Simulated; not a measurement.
Band offset of GaAs/GaAs0.625P0.375 (001) on GaAs by the potential line-up, from a (001) superlattice of 6 double layers of GaAs and 6 of GaAs0.625P0.375 (both in the zinc blende type), in-plane lattice that of GaAs; the cell holds Ga48As39P9 (the alloy is one fixed pattern in a 16-atom cell, repeated, and so ordered). Offsets are the edge of GaAs0.625P0.375 less that of GaAs.

Values marked by level come from PBE (plane waves to 420 eV, PAW); HSE06 (plane waves to 420 eV, PAW). Geometries and values that name no level are of the first. No spin–orbit coupling; PBE gaps are too small against experiment. Its k-point mesh 4×4×1, Fermi–Dirac width 0.01 eV. HSE06 ran on meshes of its own (5×5×4, 2×2×3); its edges and gaps are taken over the mesh and over extra points off it, mostly where PBE has its edges.

```csv
quantity (eV),GaAs,GaAs0.625P0.375
valence edge over the bulk's mean potential (HSE06),1.198,1.786
conduction edge over the same (HSE06),2.193,3.072
```

In the superlattice the mean electrostatic potential energy in GaAs0.625P0.375 lies -0.624 eV against that in GaAs (PBE).

Task: Work out the offsets.

Result: Valence: 1.786 − (1.198) + (-0.624) = -0.036 eV. Conduction: 3.072 − (2.193) + (-0.624) = +0.255 eV.
